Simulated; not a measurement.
ZnSe under load (space group F-43m), the program with PBEsol with spin-orbit coupling, rigid bands. Condition of this run: hydrostatic pressure 2 GPa (the target of the relaxation). Band gap 1.23 eV, N_c = 7.95e17 cm⁻³ and N_v = 2.39e19 cm⁻³ at 300 K, conductivity masses of 0.106 mₑ (electrons) and 0.633 mₑ (holes). Take k_BT = 0.02585 eV.

Problem. Find the intrinsic carrier density and the intrinsic Fermi level.

Solution. n_i = √(N_c N_v) exp(−E_g/2k_BT) = 4.36e18 × exp(−23.79) = 2.0e8 cm⁻³. The level lies (k_BT/2) ln(N_v/N_c) = 44 meV from mid-gap (positive towards the conduction band). Each 0.1 eV added to the gap lowers n_i by a factor of 6.9.

Problem. What thermal injection velocity √(2k_BT/πm) limits a ballistic channel?

Solution. 1.65e7 cm/s for electrons and 6.76e6 cm/s for holes, a ratio of √(m_h/m_e) = 2.44, for dilute carriers.

Rigid bands with the computed gap, which PBEsol puts far too low for ZnSe: the real intrinsic density is many orders of magnitude smaller. The masses take one relaxation time for all states.
